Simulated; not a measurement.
# Step by step: energy of one form of In over another

Consider the energy of one form of In over another. The value is E(A) − E(B), in meV per atom.

A: In (diamond, Fd-3m), 2 atoms in the cell; this is a structure built by hand that this text hasn't matched to a measured one.
```xyz
2
Lattice="0.0000 3.3712 3.3712 3.3712 0.0000 3.3712 3.3712 3.3712 0.0000" Properties=species:S:1:pos:R:3 pbc="T T T"
In     0.0000     0.0000     0.0000
In     1.6856     1.6856     1.6856
```

B: In (I4/mmm), 1 atom in the cell.
```
CELL_PARAMETERS angstrom
      3.30371     0.00000     0.00000
      0.00000     3.30371     0.00000
     -1.65186    -1.65186     2.51928
ATOMIC_POSITIONS crystal
  In 0.00000 0.00000 0.00000
```

Setting: static, neutral cells (PAW) whose structures rest at the PBE level. The program runs with its default PAW set. A dispersion term (D3(BJ), or D4 for r2SCAN) was computed beside these levels and is taken off wherever the name lacks it. The runs are scalar-relativistic, without spin-orbit coupling. No phonons were computed, so the higher form may be unstable once its symmetry is let go.

Total energies of the cells in eV, at zero smearing width. They compare only within one column; the weights balance every element.

```csv
cell,atoms,weight,PBE
A: In (diamond),2,+1,-11195.01310
B: In (I4/mmm),1,−2,-5597.84567
```

PBE: (-11195.01310) − 2 × (-5597.84567) = 0.678 eV; dividing by 2 atoms gives 339 meV/atom.

What follows from the PBE value: Against the thermal energy at 300 K, k_BT = 25.9 meV, the difference of 339.1 meV per atom is 13 k_BT. To turn the order at 1000 K, where k_BT = 86.2 meV, the higher one would need 3.9 k_B per atom more entropy.
